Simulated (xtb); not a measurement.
xtb 6.7.1, GFN2-xTB: CC(=[N])NC(C)(C)C, charge 0, multiplicity 2, 21 atoms. The geometry is a generated start, not checked to be a minimum at this level.

```
Property                   Value
-----------------  -------------
run flags                 --grad
method                  GFN2-xTB
--acc                1 (default)
--etemp (K)        300 (default)
basis functions               45
valence electrons             47
```

```xyz
21

C      2.9367    -0.2233     0.2992
C      1.6124     0.3582    -0.1802
N      1.5732     1.4967    -0.6776
N      0.5624    -0.5227    -0.0502
C     -0.8219    -0.0637    -0.0785
C     -0.9940     0.8448    -1.2897
C     -1.1469     0.7084     1.2080
C     -1.7134    -1.3026    -0.1921
H      2.8666    -0.4744     1.3576
H      3.7306     0.5027     0.1513
H      3.1562    -1.1226    -0.2756
H      0.7299    -1.3110     0.5578
H     -1.9318     1.3907    -1.2487
H     -0.1499     1.5599    -1.2736
H     -0.9351     0.2779    -2.2144
H     -2.1791     1.0472     1.2002
H     -0.4941     1.5754     1.2863
H     -0.9969     0.0778     2.0828
H     -1.4253    -1.8951    -1.0578
H     -2.7512    -1.0024    -0.3035
H     -1.6284    -1.9219     0.6988
```

Charge 0 and multiplicity 2 are set for this test and not shown to be the ground state. GFN-xTB has no spin term: --uhf 1 sets the occupations alone.

One run each on 1 thread. Values of broydamp tried: 0.02, 0.05, 0.1, 0.2, 0.4 (default), 0.6, 0.8, 1.

Question: Predict the course of the SCC iterations along this series.

Answer: Fewest SCC iterations, within one of each other: 0.2 with 12, 0.4 (default) with 11, 0.6 with 11, 0.8 with 11, 1 with 11. The count rises to 17 at 0.02. All converge to one solution.

```tsv
broydamp	SCC iterations	end
0.02	17	same solution
0.05	15	same solution
0.1	14	same solution
0.2	12	same solution
0.4 (default)	11	same solution
0.6	11	same solution
0.8	11	same solution
1	11	same solution
```
